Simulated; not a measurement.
Base system: Mg2Ge in the anti-fluorite structure (space group Fm-3m, No. 225; a = 6.286 Å). Axes: x, y, z lie along the cube axes.

Structures relaxed with plane-wave PAW DFT at the LDA level (unnamed code 420 eV), no SOC.

Base:

Simulated powder pattern, Cu Kα1, λ = 1.54056 Å (kinematic, ideal powder, no thermal factors, no anomalous dispersion; the 10 strongest lines at most, above 2 %, up to 2θ = 90°):

| 2θ (°) | I/Imax (%) | hkl |
|---|---|---|
| 24.51 | 90 | (111) |
| 28.37 | 4.5 | (200) |
| 40.55 | 100 | (220) |
| 47.96 | 43 | (311) |
| 58.70 | 16 | (400) |
| 64.56 | 17 | (331) |
| 73.78 | 32 | (422) |
| 79.09 | 13 | (333) |
| 87.76 | 9.9 | (440) |

After one change:

Simulated powder pattern, Cu Kα1, λ = 1.54056 Å (kinematic, ideal powder, no thermal factors, no anomalous dispersion; the 10 strongest lines at most, above 2 %, up to 2θ = 90°):

| 2θ (°) | I/Imax (%) |
|---|---|
| 24.42 | 34 |
| 24.68 | 100 |
| 40.57 | 75 |
| 40.91 | 73 |
| 47.92 | 17 |
| 48.22 | 32 |
| 48.36 | 16 |
| 58.98 | 24 |
| 65.16 | 13 |
| 74.27 | 23 |

Q: Which of these changes matches the shifts?
A) biaxial strain +1.67 %, plane normal [111], relaxed out of plane
B) biaxial strain +0.42 %, plane normal [111], relaxed out of plane
C) biaxial strain −0.83 %, plane normal [111], relaxed out of plane
D) biaxial strain −2.50 %, plane normal [111], relaxed out of plane

A: C, biaxial strain −0.83 %, plane normal [111], relaxed out of plane. Its volume per atom is 20.43 Å³ against 20.70 Å³, and its space group is R-3m (No. 166).

Stability against distortions was not tested. The final runs are not spin-polarised.
